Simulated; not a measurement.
**Amorphous hafnium silicate (Si₂₀Hf₄O₄₈)**

The cell was made by melting and quenching with the CHGNet potential and then relaxed with DFT. O atoms were pushed apart under 1.9 Å during the dynamics, to hinder bonds among them. The hot cell started wider than the set density and was brought back towards it in steps. It is the lowest in DFT energy of 2 quenches. It is a model cell: composition and starting density were chosen by hand, and all elements were melted together. No dispersion term was used.

Methods: PBE, scalar-relativistic without spin-orbit coupling; r2SCAN, scalar-relativistic without spin-orbit coupling; HSE06, scalar-relativistic without spin-orbit coupling. Geometry, pressure, stress and energy are those of the PBE run. Its sampling: a 2×2×2 Γ-centred mesh; Fermi-Dirac width 0.02 eV; no spin polarisation. Other functionals are single points at the zone centre (r2SCAN at 500 eV; exact exchange cut at the cell's faces), free to take moments where seeds were set. At PBE the levels at both edges of the gap are localised (band-tail or defect states), and the nearest spread-out levels lie 5.2 eV apart at the zone centre.

The number of atoms in the cell is 72. The density (volume relaxed, without dispersion) is 3.13 g/cm³. The volume per atom comes out as 15.06 Å^3, the pressure on a 2×2×2 Γ-centred mesh is 0.03 GPa and the largest force and stress component on that mesh (the relaxation ran on the zone centre alone) comes out as 0.03 eV/Å and 0.0 GPa. The energy relative to alpha cristobalite + HfSiO4 (I4_1/amd) (lowest mix at this level among the phases computed, not always the ambient ones) is 0.112 eV/atom, the gap between localised states on a 2×2×2 Γ-centred mesh (PBE) is 3.45 eV and the gap between localised states at the zone centre (PBE) is 3.45 eV. The gap between localised states at the zone centre (r2SCAN) is 3.93 eV and the gap between localised states at the zone centre (HSE06) comes out as 5.13 eV.

Neighbours within Si-Si 2.60 Å, Si-Hf 2.89 Å, Si-O 1.90 Å, Hf-Hf 3.34 Å, Hf-O 2.65 Å, O-O 1.58 Å count as bonded. Two cations that share two anions don't count as bonded, nor two that share one unless they lie closer than Si-Si 2.38 Å, Si-Hf 2.81 Å, Hf-Hf 3.25 Å.

```yaml
Mean coordination of Si by anions: 4.00 (20 with 4)
Mean coordination of Hf by anions: 5.75 (1 with 5, 3 with 6)
Mean coordination of O: 2.15 (41 with 2, 7 with 3)
Mean Si-O bond: 1.636 Å (spread 0.024 Å, 80 counted)
Mean Hf-O bond: 2.123 Å (spread 0.160 Å, 23 counted)
```

Its density started from a set value of 3.33 g/cm³. The simulated quench (nominally 470 K/ps over its main leg) is rapid and tends to freeze in more defects than a deposited or slowly cooled glass has. One small periodic cell is one sample of the glass; other quenches scatter about these values. Volume and shape were free in the relaxation.
